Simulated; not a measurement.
Consider the reaction energy. Reaction: 3 BN (Pm-3n) + Li (bcc) → Li(BN)3 (Pm-3n). A negative value means that the right-hand side lies lower.

Li(BN)3 (Pm-3n), 14 atoms in the cell; this is a structure built by hand that this text hasn't matched to a measured one; metallic (partly filled levels) with PBE, k-point mesh 8×8×8 on the run's own vectors.
```xyz
14
Lattice="4.5668 0.0000 0.0000 0.0000 4.5668 0.0000 0.0000 0.0000 4.5668" Properties=species:S:1:pos:R:3 pbc="T T T"
B      1.1417     2.2834     0.0000
B      3.4251     2.2834     0.0000
B      0.0000     1.1417     2.2834
B      0.0000     3.4251     2.2834
B      2.2834     0.0000     1.1417
B      2.2834     0.0000     3.4251
N      1.1417     0.0000     2.2834
N      3.4251     0.0000     2.2834
N      2.2834     1.1417     0.0000
N      2.2834     3.4251     0.0000
N      0.0000     2.2834     1.1417
N      0.0000     2.2834     3.4251
Li     0.0000     0.0000     0.0000
Li     2.2834     2.2834     2.2834
```

BN (Pm-3n), 12 atoms in the cell; this is a structure built by hand that this text hasn't matched to a measured one, k-point mesh 8×8×8 on the run's own vectors.
```yaml
crystal:
  lattice:
    - [4.44020, 0.00000, 0.00000]
    - [0.00000, 4.44020, 0.00000]
    - [0.00000, 0.00000, 4.44020]
  atoms:
    - { symbol: B, position: [0.25000, 0.50000, 0.00000] }
    - { symbol: B, position: [0.75000, 0.50000, 0.00000] }
    - { symbol: B, position: [0.00000, 0.25000, 0.50000] }
    - { symbol: B, position: [0.00000, 0.75000, 0.50000] }
    - { symbol: B, position: [0.50000, 0.00000, 0.25000] }
    - { symbol: B, position: [0.50000, 0.00000, 0.75000] }
    - { symbol: N, position: [0.25000, 0.00000, 0.50000] }
    - { symbol: N, position: [0.75000, 0.00000, 0.50000] }
    - { symbol: N, position: [0.50000, 0.25000, 0.00000] }
    - { symbol: N, position: [0.50000, 0.75000, 0.00000] }
    - { symbol: N, position: [0.00000, 0.50000, 0.25000] }
    - { symbol: N, position: [0.00000, 0.50000, 0.75000] }
```

Li (bcc, Im-3m), 1 atom in the cell, k-point mesh 24×24×24 on the run's own vectors. Conventional cell: a = 3.4393 Å, b = 3.4393 Å, c = 3.4393 Å, α = 90.00°, β = 90.00°, γ = 90.00°.

All numbers come from an electronic-structure code, plane waves with PAW, the program's default PAW set, cutoff 420 eV, 500 eV for r2SCAN. The structures are at rest with PBE; other levels are single points on them. Neutral cells; Fermi-Dirac smearing of at most 0.10 eV in the solids, energies taken to zero width. The lattices are those relaxed with PBE, so at other levels the solids can be strained, which adds to the spread. A dispersion term (D3(BJ), or D4 for r2SCAN) was computed beside these levels and is taken off wherever the name lacks it. Nuclei at rest; no vibrational terms. The structures are the rest points that the relaxations reached, not proven lowest.

Q: Give the value at the level r2SCAN.

A: 3.95 eV, for 3 BN (Pm-3n) + Li (bcc) → Li(BN)3 (Pm-3n).

Q: How does the value move with the functional?

A: 
```csv
Functional,value (eV),less r2SCAN
PBE,3.68,-0.27
```

The levels span 0.27 eV, from PBE (3.68) to r2SCAN (3.95).
